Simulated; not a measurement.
Start of a relaxation of ZnO-ML on TiS2 (TiS2 octahedral (1T); facing O atop S, held by symmetry; ZnO-ML a predicted or substrate-bound sheet, here free; layers strained to one cell):

```xyz
5
Lattice="3.3720 0.0000 0.0000 -1.6860 2.9202 0.0000 0.0000 0.0000 24.2100" Properties=species:S:1:pos:R:3 pbc="T T T"
S      1.6860     0.9734     9.0000
Ti     0.0000     0.0000    10.4300
S      0.0000     1.9468    11.8600
Zn     1.6860     0.9734    15.2100
O      0.0000     1.9468    15.2100
```

Computed with PBE (plane waves to 420 eV, PAW). Scalar-relativistic, without spin–orbit coupling; the runs are not spin-polarised. Its k-point mesh 15×15×1, Fermi–Dirac width 0.05 eV. A dipole correction is on.

Without a dispersion term the force test is met over a range of spacings. Held fixed: the whole cell; free forces relaxed under 0.012 eV/Å.

Problem. What does it relax into, and how much energy is released?

Solution. The energy falls by 0.014 eV, and the end has space group P3m1, which the start had and the run cannot lower; the largest move of an atom within the cell is 0.374 Å (O5).

```xyz
5
Lattice="3.3720 0.0000 0.0000 -1.6860 2.9202 0.0000 0.0000 0.0000 24.2100" Properties=species:S:1:pos:R:3 pbc="T T T"
S      1.6860     0.9734     8.7475
Ti     0.0000     0.0000    10.1836
S      0.0000     1.9468    11.6222
Zn     1.6860     0.9734    15.5729
O      0.0000     1.9468    15.5837
```
